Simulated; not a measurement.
Unnamed-code run on I (Cmce, 4 atoms in the cell): self-consistent single point.

Method of the run: PBE-D3BJ, PAW files (plane waves; the unnamed code).

```xyz
4
Lattice="2.3406 -3.5525 0.0000 2.3406 3.5525 0.0000 0.0000 0.0000 9.5678" Properties=species:S:1:pos:R:3 pbc="T T T"
I      3.9604     0.0000     8.4483
I      3.0615     0.0000     3.6645
I      1.6197     0.0000     5.9033
I      0.7209     0.0000     1.1194
```

Reference input (self-consistent single point, DFT, PBE, plane waves, PAW files): basis.ecutwfc = 30.9 Ry; kpoints.mp_grid.grid = 7 7 3; hamiltonian.xc = pbe; hamiltonian.pseudopotentials = {kind: paw} (the program's default PAW files); scf.occupations.method = gaussian; scf.occupations.width = 0.0037 Ry. This run's input differs from it in these lines:

```diff
@@ -16,2 +16,3 @@
   xc: pbe
+  dispersion: d3bj
   pseudopotentials: { paw: { folder: ./paw }, kind: paw }
```

Output (repeated stretches shortened):

```
SCF iter   1: F=—  HF=-30053.288165 eV  |F-HF|=—  |Δ(HF+E_count)|=         —  Δρ=2.23e-2  dr2=6.75e-1  ethr=3.10e-3  ⟨swp⟩=9.3  Hψ=6370  notcnv=0  defer=8
all-band conjugate gradients solve this SCF's bands
preconditioner: auto → Resta (q_TF=auto, 2.368 Å⁻¹)
SCF iter   2: F=—  HF=-30053.128436 eV  |F-HF|=—  |Δ(HF+E_count)|=   1.60e-1  Δρ=1.20e-2  dr2=2.00e-1  ethr=9.92e-4  ⟨swp⟩=2.6  Hψ=1758  notcnv=0  defer=68
   [... lines left out ...]
SCF iter   5: F=—  HF=-30053.072514 eV  |F-HF|=—  |Δ(HF+E_count)|=   2.59e-4  Δρ=1.10e-4  dr2=2.09e-5  ethr=5.66e-7  ⟨swp⟩=2.0  Hψ=1699  notcnv=0  defer=65
SCF iter   6: F=—  HF=-30053.072538 eV  |F-HF|=—  |Δ(HF+E_count)|=   2.43e-5  Δρ=3.40e-5  dr2=2.00e-6  ethr=3.07e-8  ⟨swp⟩=2.0  Hψ=1708  notcnv=0  defer=65
SCF iter   7: F=—  HF=-30053.072541 eV  |F-HF|=—  |Δ(HF+E_count)|=   2.71e-6  Δρ=1.19e-5  dr2=1.74e-7  ethr=2.94e-9  ⟨swp⟩=3.0  Hψ=2381  notcnv=0  defer=65
SCF iter   8: F=-30053.072541 eV  HF=-30053.072541 eV  |F-HF|=4.93e-9  |Δ(HF+E_count)|=   2.84e-8  Δρ=2.75e-6  dr2=1.04e-8  ethr=1.47e-10  ⟨swp⟩=14.8  Hψ=6462  notcnv=0
SCF 1 converged in 8 iterations: F = -30053.072541 eV  dr2 = 1.04e-8
Free energy (F): -30053.072541 eV
Internal energy: -30053.072541 eV  (E = F + TS)
E sigma→0 (E₀):  -30053.072541 eV
Fermi energy:    6.457385 eV
--- Forces (eV/Å), atoms counted from 1 ---
  atom   1  I     -0.55288364     0.00000000    -0.89300695
  atom   2  I      0.55288364    -0.00000000    -0.89300695
  atom   3  I     -0.55288364     0.00000000     0.89300695
  atom   4  I      0.55288364    -0.00000000     0.89300695
--- Stress (GPa, compression-positive) ---
        1.260024       0.000000       0.000000
        0.000000       0.296070       0.000000
        0.000000       0.000000       3.540482
  P = ⅓ Tr σ = 1.6989 GPa (16.989 kbar)
  The stress holds the Pulay correction. Without it, at fixed plane waves, as pw.x and ABINIT print it: P = 1.6845 GPa
```

The run converged in 8 iterations. Against the reference run the pressure goes from 3.17 to 1.70 GPa, the largest force hardly changes (1.043 to 1.050 eV/Å) and the gap on the mesh stays at 1.352 eV.

The starting cell has typed, rounded lattice constants, without a prior relaxation at this level. Its lattice was rescaled by a random factor within 2.5 % of one. Spin-orbit coupling is off. Forces in this geometry exceed 1 eV/Å. The unnamed code's pressure includes its estimate of the finite-basis (Pulay) stress.

Keys are those of the unnamed code.
